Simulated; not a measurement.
## How far PBE and PBEsol part for GeF4

Consider GeF₄ (space group I-43m, No. 217; a = 5.842 Å).

(Cell as relaxed with PBE.)

Levels (PAW, earlier PAW set): PBE (420 eV, no spin-orbit coupling); PBEsol (420 eV, spin-orbit coupling left out).

Each level relaxes its own structure.

```json
[
 {"quantity": "volume per atom", "PBE": "19.94 Å³", "PBEsol": "[?]"},
 {"quantity": "lattice parameter a", "PBE": "5.842 Å", "PBEsol": "[?]"},
 {"quantity": "band gap", "PBE": "5.70 eV", "PBEsol": "[?]"},
 {"quantity": "gap character", "PBE": "indirect, H → Γ", "PBEsol": "[?]"},
 {"quantity": "electron mass", "PBE": "0.89 mₑ", "PBEsol": "[?]"}
]
```

Problem. Predict the PBEsol column.

Solution. 
- volume per atom, PBEsol: 17.83 Å³
- lattice parameter a, PBEsol: 5.629 Å
- band gap, PBEsol: 5.68 eV
- gap character, PBEsol: indirect, H → Γ
- electron mass, PBEsol: 0.82 mₑ

PBE's volume per atom lies 2.11 Å³ above PBEsol's (11.8 %); PBE's lattice parameter a lies 0.213 Å above PBEsol's (3.8 %); PBE's band gap lies 0.02 eV above PBEsol's; the two agree on the gap character. Neither level is exact; PBEsol is the comparison here, not a measurement.

Masses are band curvatures over ±0.01 Å⁻¹ around the edge. Whether these cells are dynamically stable was not tested.
